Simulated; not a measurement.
A bare Ta wire along [100], 21 atoms a period, relaxed period 3.208 Å, atoms relaxed at each strain.

| strain | energy (meV a period) | axial force (nN) |
|---|---|---|
| -0.015 | +20.7 | -1.21 |
| +0.015 | +37.7 | +2.56 |

Method: PBE (plane waves to 420 eV, PAW). Mesh 1×1×20. No spin polarisation, so a magnetic state wasn't tested. It repeats along c; a and b span vacuum. An idealised model, cut from the bulk lattice. Symmetry and one short period hold its shape; lower forms weren't sought. Values not marked SOC lack spin–orbit coupling. Buckling under compression is shut out by symmetry and the short period. Energies are free energies at a Fermi–Dirac width of 0.05 eV, from the unstrained cell.

Largest distance between nuclei across the axis 10.2 Å.

Question: Work out the axial stiffness dF/dε in two ways, and what it means for a modulus.

Answer: From the forces: (+2.56 − (-1.21))/0.030 = 126 nN. From the energies: (E₊ + E₋)/(ε² c) = 0.0584 eV/(0.015² × 3.208 Å) = 80.9 eV/Å = 130 nN. The two agree to within 4 %, but both average over compression and tension. The force at +1.5 % is about twice as large as at −1.5 %, so the response isn't linear over this range, and the slope at zero strain may differ from this average. A modulus needs an area, which is a convention at this size: a disc as wide as the nuclei (10.2 Å) gives 154 GPa, one 2.5 Å wider 99 GPa.
